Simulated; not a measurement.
Consider these faces of monoclinic HfO2, relaxed from ideal cuts in 1x1 cells: (001), (010), (10-1), (100), (101), (11-1), (110), (111). Each is one stoichiometric termination, not a search for the face's best one: (001) and (010) are cut so that Hf is outermost, and another cut of the same face can have a lower energy.

The numbers are results of PBE (plane waves to 420 eV, PAW), not measurements.

Question: Order these terminations by surface energy (lowest first) at the level PBE.

Answer: (11-1) (1.01 J/m²), (111) (1.19 J/m²), (110) (1.30 J/m²), (10-1) (1.32 J/m²), (101) (1.47 J/m²), (100) (1.59 J/m²), (001) (2.14 J/m²), (010) (2.39 J/m²)
